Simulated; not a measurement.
**A computed series for BeTe: alloy series**

Base system: BeTe in the zinc blende structure (space group F-43m, No. 216; a = 5.6569 Å).

The other end (x = 1) is SrTe in the zinc blende structure (space group F-43m, No. 216; a hypothetical phase, not in the database extracts checked): 51.65 Å³/atom, gap 3.23 eV; this end may not be an ambient phase.

Sr replaces a fraction x of Be; each row is one arrangement (x, atoms in the cell, starting space group or random), fully relaxed.

Method: DFT with r2SCAN, PAW potentials and a 500 eV plane-wave cutoff, no spin-orbit coupling.

Candidates:
(a) x(Sr) = 0.5, 8 atoms, Pmn2_1
(b) x(Sr) = 0.75, 8 atoms, Pmm2
(c) x(Sr) = 0.25, 8 atoms, P-43m
(d) x(Sr) = 0.333, 6 atoms, I-4m2

Notes on the quantities. deviation of the volume from the linear: Vegard-type) interpolation.

Task: Order them by deviation of the volume from the linear, lowest first.

Result: (a) x(Sr) = 0.5, 8 atoms, Pmn2_1 (-17.0 %), (d) x(Sr) = 0.333, 6 atoms, I-4m2 (-6.8 %), (b) x(Sr) = 0.75, 8 atoms, Pmm2 (-4.8 %), (c) x(Sr) = 0.25, 8 atoms, P-43m (-2.2 %)

These are small ordered cells, not random alloys; other orderings at the same x differ. Spin-orbit coupling, missing from the scalar runs, can matter with Te. Whether these cells are dynamically stable was not tested. Under x(Sr) = 0.5, 8 atoms, Pmn2_1 the cell changed shape so far that it is another structure.
